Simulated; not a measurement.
PbI2 (R-3m, No. 166, 6 atoms in the cell; start mp-540789) was calculated with HSE06 (PAW).

Run with plane-wave cutoff 500 eV, 6×6×6 k mesh, gaussian smearing 0.02 eV, scalar-relativistic PAW data made under PBE.

Cell (relaxed with r²SCAN):

PbI$_{2}$ is taken in the trigonal space group R-3m, hexagonal axes (No. 166), Pearson symbol hR6. Conventional cell: a = b = 4.627 Å, c = 44.040 Å, α = β = 90.00°, γ = 120.00°. Pb1 on 3a is coordinated by 6 I at 3.257 Å (octahedral). Pb2 on 3b sees 6 I at 3.257 Å (octahedral). I1 on 6c has 3 Pb at 3.257 Å (trigonal pyramidal). I2 on 6c has 3 Pb at 3.257 Å (trigonal pyramidal). (Neighbours: up to the widest gap in distance over summed covalent radii, below 1.35, at either atom; cation-cation and far metal-metal contacts left out.)
(The calculation used a cell of 6 atoms; values per cell refer to that cell.)

Give the computed band gap.


- band gap = 3.11 eV (on the SCF k mesh)

Note: cell and atoms aren't relaxed at this level (largest force component 0.07 eV/Å); the cell has widely spaced layers and the level no dispersion term, so their spacing and the moduli can rest on weak binding.

Spin–orbit coupling is not included; with these elements it can move the gap by several tenths of an eV or more.

The computed numbers hold no vibrational or temperature effects.

A start named mp-… is a Materials Project structure, which need not be a measured phase.
